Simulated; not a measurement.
## A constructed model of the (0001) surface of hcp Co, ferromagnetic, a layer of Cr in place of the third plane (bottom of the slab: a bare face, its two planes held)

The numbers are results of PBE (plane waves to 420 eV, PAW), not measurements.

Model: 6-atom slab, 10.2 Å thick at the start with caps and adatoms (thin: gaps and levels are the slab's own), 17x17x1 mesh, Fermi-Dirac 0.1 eV, dipole correction, 2 atoms held, the rest relaxed; held to the start's symmetry, so lower structures may exist; spin-polarised, with the Cr moment started parallel to those of Co and ending antiparallel; orders that need a larger cell were not tried, no spin-orbit, no U. In PBE it lies 0.08 eV a 1x1 cell over the lowest computed structure of the same composition (a layer of Cr in place of the second plane, spin-polarised start).

The work function of the top face comes out as 4.98 eV and the energy released by relaxation is 0.053 eV. The magnetic moment of the cell is 6.48 μB and the cost is roughly 8 core-minutes.
